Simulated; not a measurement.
Terminations of the (111) surface of fcc Ni, ferromagnetic, measured from the surface 'clean 1x1'. Atoms come from or go to: Cr: bcc Cr, antiferromagnetic, Ga: alpha gallium, Mg: hcp Mg, Mn: fcc-type Mn, layered antiferromagnet, Ni: fcc Ni, ferromagnetic, Pt: fcc Pt, Ru: hcp Ru, Sb: rhombohedral Sb, Se: trigonal Se. ΔE is the energy of forming the row's surface from that one (negative: more stable at these reservoirs); the vacuum level's shift is aligned on the shared bottom. No zero-point or thermal terms. These are constructed structures in small cells; real faces may alloy, dewet or reconstruct in larger ones, and not all known structures of the face are among them. Slabs of about 10 Å with all that they carry, Fermi-Dirac smearing of 0.1 eV. Bottom of the slabs: a bare face, its two planes held. Relaxed from the named starts with such symmetry as they have, on meshes of like density; energies extrapolated to zero smearing; no spin-orbit coupling, no U. Spin-polarised runs, if any, are marked in brackets, and their order is one that fits the cell; the others ran without spin. Where a second, spin-polarised start was run, the lower counts. For the pseudomorphic layers of Cr and Mn, the values are from starts with the layer's moments against the host's. A dash marks a value that is undefined for that row (no clear gap, or no work function of a gapped slab) or was not read reliably on its mesh.

All values below come from PBE (plane waves to 420 eV, PAW).

```
surface                                                                                                      atoms added per 1x1  ΔE per 1x1 (eV)  shift of the vacuum level (eV)  work function (eV)
----------------------------------------------------------------------------------------------------------  --------------------  ---------------  ------------------------------  ------------------
(√3x√3)R30° surface alloy, Pt on one Ni site of the top plane [spin, 11.3 μB a cell]                        -0.333 Ni, +0.333 Pt            -0.18                            0.25                5.31
clean 1x1 [spin, 3.9 μB a cell]                                                                                             none             0.00                            0.00                5.06
a layer of Pt in place of the third plane [spin, 3.6 μB a cell]                                                     -1 Ni, +1 Pt                ?                            0.02                5.09
a pseudomorphic layer of Cr in the other hollow [spin, 3.2 μB a cell]                                                      +1 Cr                ?                            0.39                5.45
a pseudomorphic layer of Mn in the host's stacking [spin, 1.8 μB a cell]                                                   +1 Mn             0.50                            0.20                5.27
(√3x√3)R30° layer of Ga, one a cell, on the site that continues the host's stacking [spin, 10.8 μB a cell]             +0.333 Ga                ?                           -0.77                4.30
a layer of Ru in place of the second plane [spin, 2.1 μB a cell]                                                    -1 Ni, +1 Ru                ?                            0.02                5.08
(√3x√3)R30° layer of Se, one a cell, on the site that continues the host's stacking [spin, 11.0 μB a cell]             +0.333 Se            -0.61                           -0.19                4.87
(√3x√3)R30° surface alloy, Mn on one Ni site of the top plane [spin, 14.3 μB a cell]                        +0.333 Mn, -0.333 Ni            -0.09                           -0.19                4.88
a layer of Mg in place of the second plane [spin, 2.1 μB a cell]                                                    +1 Mg, -1 Ni             0.65                           -0.11                4.95
(√3x√3)R30° layer of Sb, one a cell, on the site that continues the host's stacking [spin, 10.3 μB a cell]             +0.333 Sb            -0.42                           -0.72                4.34
p(2x2), one Ni adatom [spin, 16.5 μB a cell]                                                                            +0.25 Ni             0.29                           -1.30                3.76
```

Q: Fill in the missing entries.

A: 
- a layer of Pt in place of the third plane [spin, 3.6 μB a cell], ΔE per 1x1 (eV): 0.60
- a pseudomorphic layer of Cr in the other hollow [spin, 3.2 μB a cell], ΔE per 1x1 (eV): 0.61
- (√3x√3)R30° layer of Ga, one a cell, on the site that continues the host's stacking [spin, 10.8 μB a cell], ΔE per 1x1 (eV): -0.24
- a layer of Ru in place of the second plane [spin, 2.1 μB a cell], ΔE per 1x1 (eV): 0.66
